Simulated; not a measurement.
Substrate model: beta-cristobalite SiO2(111) with single silanols, 2x2 cell, lowest Si atoms H-capped and held; cell 10.3 x 10.3 Å at 60°; in-plane lattice constant set by hand; about 7 Å thick over the host's atoms, 24 atoms held. These are PBE-D3(BJ) (plane waves to 420 eV, PAW) values and carry that method's errors. k mesh 1 x 1 x 1. The slab states were run without spin polarisation. No spin-orbit coupling. No Hubbard U. Slab thickness, cell and mesh are as stated and are not converged limits. No zero-point or entropy terms are included. Each state was relaxed from one prepared geometry.

One H2O a cell is brought to the surface left by an earlier step (WCl6 exchanges a ligand with a surface O-H group and HCl forms), after HCl has left. Relaxed result near the molecule:

| atom | x (Å) | y (Å) | z (Å) |
|---|---|---|---|
| H(49) | 9.785 | 0.431 | 9.810 |
| O(50) | 7.772 | 4.245 | 9.149 |
| H(53) | 12.104 | 4.337 | 9.832 |
| O(54) | 4.953 | -0.265 | 9.229 |
| H(55) | 4.173 | -0.782 | 9.498 |
| W(a0) | 7.902 | 4.604 | 10.965 |
| Cl(a2) | 8.012 | 5.149 | 13.201 |
| Cl(a3) | 10.155 | 5.293 | 10.745 |
| Cl(a4) | 5.730 | 4.014 | 11.247 |
| Cl(a5) | 8.674 | 2.471 | 11.369 |
| Cl(a6) | 7.356 | 6.833 | 10.481 |
| O(b0) | 5.845 | 0.866 | 11.735 |
| H(b1) | 6.444 | 0.207 | 12.119 |
| H(b2) | 5.617 | 0.499 | 10.856 |

Question: What is the adsorption energy against the free H2O and the slab before, and how much of it is dispersion?

Answer: -0.30 eV (negative: bound); the D3 term gives -0.13 eV of it. Its closest contacts to the rest of the cell: H(b2)...O(54) 1.92 Å, H(b2)...H(55) 2.36 Å, O(b0)...O(54) 2.89 Å.

The cristobalite slab is an idealised model of a hydroxylated silica surface, not a relaxed bulk phase.
